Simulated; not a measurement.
A calculation on C11b WSi2 returned lattice constant a 3.202 Å, lattice parameter c 7.816 Å, equilibrium volume per atom 13.36 Å³/atom, bulk modulus 231 GPa, cohesive energy 6.80 eV/atom.

For reference: lattice constant a 3.214 Å (measured, temperature not stated, not corrected to a static lattice; as tabulated in Pavlosiuk et al. (2022), arXiv:2202.05362); lattice parameter c 7.831 Å (measured, temperature not stated, no zero-point or thermal correction; as tabulated in Pavlosiuk et al. (2022), arXiv:2202.05362).

Task: Which level of theory produced these numbers?
A) PBEsol
B) r²SCAN-D4
C) RPBE
D) r²SCAN

Result: A, PBEsol

The others give: RPBE 3.243 Å, 7.897 Å, 13.84 Å³/atom, 211 GPa, 5.69 eV/atom; r²SCAN 3.211 Å, 7.804 Å, 13.42 Å³/atom, 232 GPa, 6.08 eV/atom; r²SCAN-D4 3.202 Å, 7.787 Å, 13.31 Å³/atom, 238 GPa, 6.27 eV/atom.

Unless a cell is named, each level is at its own relaxed cell (PBEsol 13.36, r²SCAN 13.42, r²SCAN-D4 13.31, RPBE 13.84 Å³/atom).

The program's density-functional and Hartree–Fock values are scalar-relativistic unless marked +SOC, with PAW data made under PBE.
